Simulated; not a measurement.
We consider antifluorite K₂S, described by r²SCAN (PAW).

Numerical settings: plane-wave cutoff 560 eV, 8×8×8 k mesh, Fermi–Dirac smearing 0.01 eV, scalar-relativistic PAW data made under PBE.

Results at a series of volumes:

```csv
V (Å³/atom),E − E_lowest (meV/atom)
31.824,8.58
32.501,3.67
33.178,0.89
33.855,0.00
34.532,0.82
35.209,3.18
35.886,6.91
```

### Question
Fit the third-order Birch–Murnaghan equation and give B0 and B′.

### Answer
V0 = 33.855 Å³/atom, B0 = 20.2 GPa, B′ = 4.4 (fit to the energies at full precision).

Measured, for comparison: equilibrium volume per atom 33.65 Å³/atom (temperature not stated, not corrected to a static lattice; as tabulated in Syrotyuk et al. (2015), arXiv:1510.06546). Computed (rounded) less measured: equilibrium volume per atom +0.6 %.
